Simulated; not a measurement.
Structures of equal composition on the (111) surface of silicon: Ge on one of 4 surface atoms, no caps; Ge on one of 4 atoms of the third shell, no caps; Ge on one of 4 atoms under the surface, no caps. The slabs share one bottom face, and each structure is named by its start. These are constructed structures in small cells; real faces may alloy, dewet or reconstruct in larger ones, and not all known structures of the face are among them. Slabs of about 14 Å, Fermi-Dirac smearing of 0.025 eV. Bottom of the slabs: built like the top, H on every dangling bond, free. Relaxed from the named starts with such symmetry as they have, on meshes of like density; energies extrapolated to zero smearing; spin only where a row says so; no spin-orbit coupling, no U. Brackets mark spin-polarised runs, whose order is one that fits the cell. Where a second, spin-polarised start was run, the lower counts.

Level of theory: PBE (plane waves to 420 eV, PAW).

**Question.** Put the candidates in order of energy per 1x1 cell, lowest first, for PBE.

**Answer.** Ge on one of 4 surface atoms, no caps (0.000 eV, no gap on the mesh), Ge on one of 4 atoms of the third shell, no caps (0.151 eV (like top atoms buckled by 0.6 Å), no gap on the mesh), Ge on one of 4 atoms under the surface, no caps (0.162 eV (like top atoms buckled by 0.6 Å), no gap on the mesh)
